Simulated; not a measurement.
Consider the surface energy of the SrO(100) slab, the mean of its two faces. Reaction: 7 SrO (rock salt) → cell A.

Cell A: a slab of SrO (rock salt, Fm-3m) cut along (100), 14 atoms, square cell of 3.67 Å (13.5 Å²), symmetry P4/mmm within 0.02 Å, 15.5 Å thick under 16 Å of vacuum, in-plane vectors held at the crystal's; planes from bottom to top: SrO × 7; all atoms within 0.5 Å of the crystal's sites, in a cell too small to show a reconstruction; spin state with PBE: run without spin, k-point mesh 8×8×1.
```yaml
crystal:
  lattice:
    - [3.67355, 0.00000, 0.00000]
    - [0.00000, 3.67355, 0.00000]
    - [0.00000, 0.00000, 31.58553]
  atoms:
    - { symbol: Sr, position: [0.00000, 0.00000, 0.25442] }
    - { symbol: O, position: [0.50000, 0.50000, 0.25631] }
    - { symbol: Sr, position: [0.50000, 0.50000, 0.33540] }
    - { symbol: O, position: [0.00000, 0.00000, 0.33457] }
    - { symbol: Sr, position: [0.00000, 0.00000, 0.41774] }
    - { symbol: O, position: [0.50000, 0.50000, 0.41799] }
    - { symbol: Sr, position: [0.50000, 0.50000, 0.50000] }
    - { symbol: O, position: [0.00000, 0.00000, 0.50000] }
    - { symbol: Sr, position: [0.00000, 0.00000, 0.58226] }
    - { symbol: O, position: [0.50000, 0.50000, 0.58201] }
    - { symbol: Sr, position: [0.50000, 0.50000, 0.66460] }
    - { symbol: O, position: [0.00000, 0.00000, 0.66543] }
    - { symbol: Sr, position: [0.00000, 0.00000, 0.74558] }
    - { symbol: O, position: [0.50000, 0.50000, 0.74369] }
```

Reference: SrO (rock salt, Fm-3m), 2 atoms in the cell, the relaxed perfect crystal repeated, atoms not moved again, k-point mesh 8×8×11 on the run's own vectors.

Plane-wave PAW calculations with the program, its PAW set soft_1, cutoff 420 eV, 500 eV for r2SCAN. The structures are at rest with PBE, within the held lattices; other levels are single points on them. HSE06 runs on coarser k-point meshes, mended by the PBE difference between the two meshes. Neutral cells; Fermi-Dirac smearing of at most 0.05 eV in the solids, energies taken to zero width. The lattices are those relaxed with PBE, so at other levels the solids can be strained, which adds to the spread. A dispersion term (D3(BJ), or D4 for r2SCAN) was computed beside these levels and is taken off wherever the name lacks it. Space groups of crystals are read within 0.01 Å. Static lattices, no vibrational contributions. No structure search was made; lower ones may exist. No correction for cell size.

### Question
Predict the value from HSE06.

### Answer
0.57 J/m², for 7 SrO (rock salt) → cell A.

### Question
What do the other levels give, and how wide is the spread?

### Answer
| Functional | value (J/m²) | less HSE06 |
|---|---|---|
| r2SCAN | 0.64 | 0.07 |

The levels shown span 0.07 J/m², from HSE06 (0.57) to r2SCAN (0.64).
